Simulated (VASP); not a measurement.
**LiBr: band gap against strain**

LiBr (rock salt, Fm-3m, 19.840 Å³/atom and stress up to 0.10 GPa in the relaxed cell, cube axes along x, y and z) under an equal strain ε along all three axes. PBEsol in VASP (plane waves, PAW), 600 eV, 10×10×10 Γ-centred mesh, Gaussian smearing 0.05 eV; ions are relaxed, or left where forces stay under 0.02 eV/Å, within the symmetry of each cell. Gaps are the smallest on the run's k-mesh, which can miss an edge that lies off it, without spin-orbit coupling; in all rows the valence edge lies at about 0.3 Å⁻¹ from Γ and the conduction edge at Γ.

Here s stands for strain and Eg for gap.

| strain (%) | gap (eV) |
|---|---|
| -3.00 | ? |
| -1.50 | 5.20 |
| -1.00 | 5.12 |
| -0.50 | 5.05 |
| 0.00 | 4.98 |
| 0.50 | 4.91 |
| 1.00 | 4.85 |
| 1.50 | 4.78 |

Fit Eg of the 7 rows that show it with a straight line. Means: s 0, Eg 4.984. About the means, the sum of products is -0.97000 and the sum of squares of s is 7.0000; the slope is their ratio. Least squares gives Eg = 4.984 - 0.1386·s. Residuals (row less fit): 0.008, -0.003, -0.003, -0.004, -0.005, 0.005, 0.004; standard error 0.006 (degrees of freedom: 5). Over these rows the gap moves by -13.9 ± 0.2 eV per unit strain, or -4.6 eV per unit of ln V.

Q: Predict the withheld Eg at s = -3.00 from the fit, and compare with the calculation.

A: Eg = 4.984 - 0.1386 × (-3.0) = 5.400 eV. The calculation gives 5.44 eV, 0.040 eV above the prediction (6.1 % of the range of Eg in the table). The row lies outside the fitted rows, so this is an extrapolation. The scatter of the fitted rows lies at the last printed digit.

A polynomial of degree 2 through the 12 other runs of the series gives 5.44 there, so most of the miss is curvature that the fit leaves out. Other structures, which can take over under pressure, weren't tried. Spin-orbit coupling is left out, which can shift this property for LiBr. Rows are the converged runs of the series near zero and its far end, less any whose ions stayed unrelaxed beside relaxed ones; series whose fitted rows scatter by over a few per cent of the range, as at a crossing or softening among them, aren't shown in this form. Most that stay on the fit to the last digits aren't either.
